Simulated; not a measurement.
**A computed series for hypothetical P6_3/mmc SiS2: element substitutions**

Consider SiS2 in the 2H-MoS2 type structure (space group P6_3/mmc, No. 194; a hypothetical phase, not in the database extracts checked; layered, stacked along the Cartesian z axis).

```
CELL_PARAMETERS angstrom
      3.17910     0.00000     0.00000
     -1.58955     2.75318     0.00000
      0.00000     0.00000    11.31533
ATOMIC_POSITIONS crystal
  Si 0.33333 0.66667 0.25000
  Si 0.66667 0.33333 0.75000
  S  0.33333 0.66667 0.62154
  S  0.66667 0.33333 0.12154
  S  0.66667 0.33333 0.37846
  S  0.33333 0.66667 0.87846
```

Each row replaces one element on all its sites; cell and atoms are relaxed.

Method: PBEsol-D3(BJ), no SOC.

```json
[
 {"change": "base", "shortest interatomic distance": "2.341 Å", "density": "3.09 g/cm³"},
 {"change": "Si → Pb", "shortest interatomic distance": "2.757 Å", "density": "6.95 g/cm³"},
 {"change": "Si → Pt", "shortest interatomic distance": "2.422 Å", "density": "8.75 g/cm³"},
 {"change": "Si → H", "shortest interatomic distance": "2.072 Å", "density": "2.92 g/cm³"}
]
```

No phonon test of stability was made. As relaxed here, PbS2, PtS2 and HS2 are hypothetical phases, not in the database extracts checked. The final runs are not spin-polarised. PbS2 and HS2 changed shape or symmetry markedly on relaxing and may have left the parent's structure type. PtS2 has a high density of states at the Fermi level and may be magnetic at this level.
